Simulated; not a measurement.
Three (110) junctions of the zinc blende or diamond type, all on the lattice of AlAs.

Plane-wave PAW runs of the program at 420 eV without spin–orbit coupling: superlattices relaxed at PBE give the line-up of the potential, and HSE06 the edges of the strained bulks, on coarser meshes and at the points of PBE's edges. Conduction edges are the lowest valleys, and lattices are PBE's, which mostly lie over measured ones. Materials are held in the type named, stable or not, and perovskites are cubic and untilted by symmetry.

```
junction       valence offset (eV)  conduction offset (eV)
-------------  -------------------  ----------------------
InP less AlAs                +0.38                   -0.54
Si less InP                  +0.31                   -0.04
```

Task: What does the direct junction give for Si less AlAs, and how well does transitivity hold?

Result: Valence +0.88 eV and conduction -0.39 eV. The two steps sum to +0.69 eV for the valence edge, so the direct junction departs by +0.19 eV. The bulk edges cancel in the sum, so the departure lies in the three line-ups (interface dipoles, layer thickness, mesh).
